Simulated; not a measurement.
# Surface energy of the HfC(100) slab, the mean of its two faces: levels of theory

We look at the surface energy of the HfC(100) slab, the mean of its two faces. Reaction: 4 HfC (rock salt) → cell A.

A: a slab of HfC (rock salt, Fm-3m) cut along (100), 8 atoms, oblique cell of 3.29 × 4.65 Å (10.8 Å²), symmetry P4/nmm, 7.0 Å thick under 16 Å of vacuum, in-plane vectors held at the crystal's; planes from bottom to top: HfC × 4; all atoms within 0.5 Å of the crystal's sites, so no reconstruction; spin state with PBE: run without spin.

Method: PAW, neutral cells at 0 K with nuclei at rest, on structures from PBE. The program runs with its default PAW set. Other levels take these structures. The lattices are those relaxed with PBE, so at other levels the solids can be strained, which adds to the spread. A dispersion term (D3(BJ), or D4 for r2SCAN) was computed beside these levels and is taken off wherever the name lacks it. Spin-orbit coupling is left out.

```
Level       value (J/m²)
----------  ------------
PBE                 1.75
PBE+D3(BJ)           [?]
LDA                 2.16
PBEsol               [?]
RPBE                1.55
r2SCAN+D4           2.05
```

Complete the blanks.


- PBE+D3(BJ), value (J/m²): 2.29
- PBEsol, value (J/m²): 2.01

The levels span 0.74 J/m², from RPBE (1.55) to PBE+D3(BJ) (2.29).

Rough cost of one single point on cell A, against PBEsol's on the same shared machine and with each level's own mesh and cutoff: r2SCAN within a factor of 2.
